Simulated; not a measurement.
A periodic model of amorphous Al28O42H: The frame is taken from the quench, at a set temperature of 300 K (mean kinetic temperature of the stretch 406 K), run with the CHGNet potential and a short-range wall. O atoms were pushed apart under 1.9 Å during the dynamics, to hinder bonds among them. The volume is set by the preparation, not predicted. It is a model cell: composition and starting density were chosen by hand, and all elements were melted together. Formal charges leave 1 electron over. The stretch lasted under a few ps.

```xyz
71
Lattice="9.1642 0.0000 0.0000 0.0000 9.1642 0.0000 0.0000 0.0000 9.1642" Properties=species:S:1:pos:R:3 pbc="T T T"
Al     2.1169     4.8789     8.0526
Al     3.4661     0.5854     6.7893
Al     8.6182     0.4521     8.0320
Al     1.7692     8.0780     9.0229
Al     7.7497     1.4081     3.2601
Al     6.9734     0.8644     5.7387
Al     4.8612     2.3572     3.5236
Al     2.9062     6.9679     2.7314
Al     3.8684     0.2845     1.0445
Al     5.9609     8.2711     2.4631
Al     5.9246     2.4589     0.7531
Al     1.6512     1.8727     4.4490
Al     0.4810     4.7463     2.7168
Al     8.6077     3.2550     0.9415
Al     5.8484     8.1699     8.2804
Al     2.7710     4.7781     4.9321
Al     1.6087     8.0006     5.0583
Al     7.8426     6.8326     4.2668
Al     4.4323     3.1381     6.3034
Al     6.6785     5.0226     7.9060
Al     0.0544     6.6566     7.0617
Al     2.2924     2.0905     8.7422
Al     2.7802     3.2992     1.9810
Al     6.7168     4.4502     4.7810
Al     0.4301     8.6204     2.1857
Al     9.0753     3.3180     6.7427
Al     3.8783     6.6638     6.9471
Al     8.0499     6.7441     0.8815
O      8.5233     5.1710     4.0358
O      6.2437     6.2061     4.6376
O      7.3884     4.1415     6.5048
O      6.9310     2.7392     4.0496
O      0.3815     2.5668     8.5020
O      4.6582     7.1231     3.0970
O      4.6746     3.9739     4.7510
O      4.7821     3.2850     1.9006
O      3.1329     7.9453     1.2632
O      3.0910     2.5480     3.6747
O      2.7945     6.5931     5.2767
O      0.6598     7.0597     1.0363
O      7.8443     6.4038     8.1884
O      2.7657     1.6351     1.2916
O      0.6469     5.0049     7.2156
O      7.8674     7.5811     2.6603
O      5.1792     0.9771     9.1240
O      6.8298     3.6499     9.0164
O      0.6512     8.2660     7.6168
O      7.0119     9.0762     7.3406
O      5.1703     1.4687     5.7931
O      2.6021     6.6030     8.2439
O      1.5217     7.8496     3.3260
O      0.2835     0.9489     3.5399
O      2.2692     0.4184     5.3720
O      3.0483     2.2964     7.0987
O      5.4545     6.2774     7.6835
O      2.5561     3.8043     0.2449
O      0.2075     0.2731     0.5262
O      3.3941     4.7346     6.6771
O      2.3438     5.1131     2.9814
O      0.8961     3.1748     2.1625
O      7.5095     1.9304     1.5910
O      6.3435     7.6912     0.8033
O      1.2250     3.4457     5.1956
O      4.8989     0.5894     2.6281
O      8.4053     5.0192     1.3875
O      6.9873     9.1487     4.2019
O      2.6301     0.3260     8.3555
O      4.4307     8.3449     6.9542
O      8.5429     1.6233     6.4164
O      9.1105     7.3048     5.3736
H      5.2631     6.5383     3.8971
```

The numbers are results of PBE, scalar-relativistic without spin-orbit coupling (plane waves to 420 eV, PAW), not measurements. Sampling: the zone centre alone; Fermi-Dirac width 0.02 eV; collinear spin, started from a total moment of 1 μB (at the end a net moment of 1.0 μB).

Q: What static pressure (without the ions' kinetic part) does the frame have on this sampling and cutoff?

A: -0.29 GPa

Q: Give the DFT forces beside those of the CHGNet potential, and the mean absolute difference of the components.

A: 
```
atom     Fx     Fy     Fz  Fx CHGNet  Fy CHGNet  Fz CHGNet
----  -----  -----  -----  ---------  ---------  ---------
Al1    2.84   0.30   1.40       2.42       0.13       1.42
Al2    0.52   0.73  -1.04       0.14       0.52      -0.88
Al3    1.52   0.75  -0.52       1.26       0.65      -0.21
Al4   -0.49  -1.26   0.53      -0.48      -0.98       0.68
Al5    0.68   0.09   0.24       0.59      -0.18       0.05
Al6   -1.63   0.55   1.68      -1.25       0.38       1.38
Al7    0.55  -0.14  -0.10       0.48       0.02      -0.26
Al8    1.33  -1.03  -0.51       1.16      -0.76      -0.61
Al9    0.75   3.67   0.31       0.76       3.14       0.19
Al10  -0.16   0.00   1.73      -0.32       0.06       1.52
Al11  -1.00  -0.51   0.30      -1.02      -0.67       0.44
Al12  -0.85  -0.44  -0.54      -0.56      -0.22      -0.62
Al13  -0.73   1.74   1.28      -0.67       1.51       1.23
Al14   0.13  -0.66  -1.78       0.16      -0.74      -1.52
Al15  -1.02  -0.48  -0.86      -1.01      -0.27      -0.74
Al16  -0.50  -0.87  -0.69      -0.41      -0.98      -0.65
Al17  -0.62  -0.69   0.20      -0.54      -0.68       0.26
Al18   0.44  -0.15  -0.50       0.25      -0.27      -0.49
Al19   0.27  -0.46   1.44      -0.45      -0.50       0.68
Al20  -0.01   0.05  -0.14       0.58       0.37       0.18
Al21  -1.00   0.89   0.60      -0.70       1.00       0.54
Al22  -1.10   0.04   1.16      -1.03      -0.09       1.24
Al23   0.77  -0.49  -0.20       0.63      -0.53      -0.01
Al24   0.72  -0.61  -0.10       0.65      -0.41      -0.24
Al25  -0.98   0.57  -0.70      -1.08       0.39      -0.75
Al26   0.24   0.27  -0.58       0.32       0.36      -0.44
Al27  -0.23  -1.13  -0.35      -0.48      -0.74      -0.27
Al28   0.00  -0.78  -0.16       0.09      -0.71      -0.08
O29   -0.66  -0.37  -0.02      -0.60      -0.34       0.01
O30    0.38  -0.76   0.53       0.30      -0.75       0.42
O31   -0.12   0.45  -1.37      -0.45       0.26      -1.04
O32   -1.37   0.30   0.50      -1.41       0.39       0.50
O33   -0.15   0.53  -0.25      -0.34       0.55      -0.26
O34    0.59  -0.76   0.63       0.43      -0.73       0.54
O35    1.17   0.35  -0.59       1.23       0.19      -0.34
O36    0.39  -0.48   0.55       0.61      -0.41       0.52
O37   -1.08  -0.79  -0.69      -1.00      -0.95      -0.41
O38   -0.95  -0.53   0.16      -0.78      -0.47       0.25
O39   -0.26   1.13   0.21      -0.14       0.88       0.17
O40    0.44   0.87  -0.01       0.28       0.80       0.07
O41    0.52   0.04   0.85       0.47      -0.01       0.65
O42   -0.48  -0.75  -0.83      -0.34      -0.81      -0.87
O43   -0.62  -0.52  -0.37      -0.77      -0.48      -0.48
O44    0.41   0.41  -1.39       0.49       0.40      -1.20
O45    0.23  -0.69   0.12       0.38      -0.41       0.14
O46    0.37   0.09   0.04       0.20       0.26      -0.20
O47   -1.00  -1.09  -1.54      -1.08      -1.11      -1.78
O48    1.27   0.08   0.11       1.14       0.02       0.01
O49   -0.30   1.09  -0.08      -0.17       1.14       0.03
O50   -0.37  -0.30  -0.53      -0.27      -0.41      -0.59
O51    0.55  -0.06   0.21       0.56      -0.06       0.27
O52    0.23  -0.33  -0.63       0.21      -0.33      -0.50
O53    0.32   0.02   0.57       0.24       0.12       0.46
O54    0.50   0.64  -0.12       0.80       0.68      -0.14
O55   -0.34   0.08   0.41      -0.21      -0.20       0.35
O56   -0.09   1.60  -1.83      -0.03       1.54      -1.85
O57   -0.31  -0.47   1.37      -0.09      -0.33       1.43
O58   -0.07  -0.24   0.83       0.24      -0.47       0.76
O59    0.20   1.00   0.44       0.15       0.92       0.39
O60   -1.33   0.03  -0.37      -1.28       0.23      -0.25
O61   -0.53   0.25  -0.32      -0.49       0.49      -0.25
O62    0.22   0.18  -0.82       0.21       0.11      -0.70
O63   -0.01   0.12   0.79      -0.02       0.24       0.65
O64    0.90   0.08  -0.41       0.81       0.15      -0.24
O65    0.43  -0.84   0.19       0.27      -0.83       0.08
O66    0.12   0.64  -0.16       0.03       0.69      -0.04
O67    0.30   0.07   0.76       0.43       0.21       0.66
O68    0.77  -0.96   0.49       0.91      -0.93       0.41
O69   -0.77  -1.03  -0.31      -0.80      -0.95      -0.31
O70    0.38   0.31   1.23       0.46       0.38       1.09
H71   -0.28   0.63  -0.44      -0.08       0.56      -0.43
```
(forces in eV/Å)
Mean absolute difference 0.131 eV/Å against an r.m.s. DFT component of 0.78 eV/Å.
